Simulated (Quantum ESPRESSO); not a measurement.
A working Quantum ESPRESSO input for MoBr₃ (Pmmn, 16 atoms in the cell) (DFT, PBEsol, plane waves, GBRV 1.5 ultrasoft (PBESOL) pseudopotentials):

```fortran
&control
   calculation = 'scf'
   prefix = 'pwscf'
   outdir = './tmp/'
   pseudo_dir = './'
   tprnfor = .true.
   tstress = .true.
/
&system
   ibrav = 8
   celldm(1) = 11.4842436046
   celldm(2) = 1.882758507207
   celldm(3) = 1.086783387086
   nat = 16
   ntyp = 2
   ecutwfc = 40
   ecutrho = 320
   occupations = 'smearing'
   smearing = 'fermi-dirac'
   degauss = 0.0073499
/
&electrons
   conv_thr = 1.0d-10
/
ATOMIC_SPECIES
Mo    95.9500  mo_pbesol_v1.uspp.F.UPF
Br    79.9040  br_pbesol_v1.4.uspp.F.UPF
ATOMIC_POSITIONS crystal
Mo    0.7635000000    0.0000000000    0.7461000000
Mo    0.2635000000    0.5000000000    0.2539000000
Mo    0.2365000000    0.0000000000    0.7461000000
Mo    0.7365000000    0.5000000000    0.2539000000
Br    0.5000000000    0.1545400000    0.5918000000
Br    0.0000000000    0.3454600000    0.4082000000
Br    0.5000000000    0.8454600000    0.5918000000
Br    0.0000000000    0.6545400000    0.4082000000
Br    0.0000000000    0.1604000000    0.9069000000
Br    0.5000000000    0.3396000000    0.0931000000
Br    0.0000000000    0.8396000000    0.9069000000
Br    0.5000000000    0.6604000000    0.0931000000
Br    0.0000000000    0.0000000000    0.4273000000
Br    0.5000000000    0.5000000000    0.5727000000
Br    0.5000000000    0.0000000000    0.0573000000
Br    0.0000000000    0.5000000000    0.9427000000
K_POINTS automatic
3 2 3  0 0 0
```

The run converged in 19 iterations: free energy E − TS -14204.5770 eV; Fermi level (on the code's own zero) 5.84 eV; pressure -2.29 GPa; largest force (vector length) 0.753 eV/Å. Each of these slips is then made, one at a time:

(1)
```diff
-ATOMIC_POSITIONS crystal
+ATOMIC_POSITIONS fractional
```

(2)
```diff
-   nat = 16
+   nat = 15
```

**Question.** How does each altered input end?

**Answer.** 
(1) A value that the program does not know. The program stopped before any SCF iteration.
```
Error in routine read_cards (1):
unknown option for ATOMIC_POSITION: ATOMIC_POSITIONS FRACTIONAL
```

(2) An atom count that does not match the list of atoms. The run converged in 25 iterations without an error; against the sound input the pressure goes from -2.29 to -2.56 GPa and the largest force goes from 0.753 to 1.002 eV/Å. The full log also holds: “Warning: card BR    0.0000000000    0.5000000000    0.9427000000 ignored” and “c_bands:  1 eigenvalues not converged”.

The starting cell comes from a database of published, mostly measured structures (it also holds non-ambient and calculated ones), without a prior relaxation at this level. Spin polarisation is off. Without a gap this mesh is coarse (it stands for a supercell whose shortest vector is 18 Å).

Left out of this page: 3 runs of the series outside the window shown, repeating another row's setting, or not comparable.
